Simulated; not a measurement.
The reference is Li$_{2}$Se in the anti-fluorite structure (space group Fm-3m, No. 225; a = 6.0063 Å). Axes: x, y, z lie along the cube axes.

Level of theory: plane-wave PAW DFT at the PBE level (unnamed code 420 eV), scalar-relativistic without spin-orbit coupling.

Before the change:

- Electron mass: 0.63 mₑ along k, 0.32 mₑ across (at X)
- Band gap: 2.98 eV

One thing is altered: the cell is stretched by 1.50 % along z with no lateral relaxation, atoms relaxed at fixed cell.

### Question
What does the calculation give for the stress, electron mass and band gap after the change?

### Answer
The stress (xx, yy, zz, yz, xz, xy; compression positive) amounts to (-0.24, -0.24, -0.98, 0.00, 0.00, 0.00) GPa; the electron mass becomes 0.62 mₑ along k, 0.32 mₑ across (at X) (base: 0.63 mₑ along k, 0.32 mₑ across (at X)); the band gap drops by 0.02 eV (2.98 eV → 2.96 eV).

The cells carry an imposed strain or load. Effective masses come from finite differences of ±0.01 Å⁻¹. Along k means along the line from Γ to the band edge. Whether these cells are dynamically stable was not tested.
